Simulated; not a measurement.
# Element substitutions in Hf

Consider Hf in the hcp (Mg type) structure (space group P6_3/mmc, No. 194; a = 3.159 Å, c = 5.000 Å).

Each row replaces one element on all its sites; cell and atoms are relaxed.

Levels (PAW): PBEsol (420 eV, no spin-orbit coupling); r2SCAN (500 eV, scalar-relativistic without spin-orbit coupling); PBEsol+SOC (420 eV, noncollinear with spin-orbit coupling).

Pressures by level, all at the geometries relaxed with PBEsol:

| case | PBEsol | r2SCAN | PBEsol+SOC |
|---|---|---|---|
| base | 0.0 GPa | 4.0 GPa | -0.3 GPa |
| Hf → Ta | 0.0 GPa | 4.3 GPa | -0.1 GPa |
| Hf → Ti | 0.0 GPa | 4.2 GPa | 0.0 GPa |

The other levels were not relaxed again; they use the same geometry. The spin-orbit shifts are approximate. Hcp Ta is a hypothetical phase, since tantalum is bcc. The substituted structures were relaxed in the symmetry of their start and not tested for stability. Run without spin polarisation: Hf, Ta and Ti.
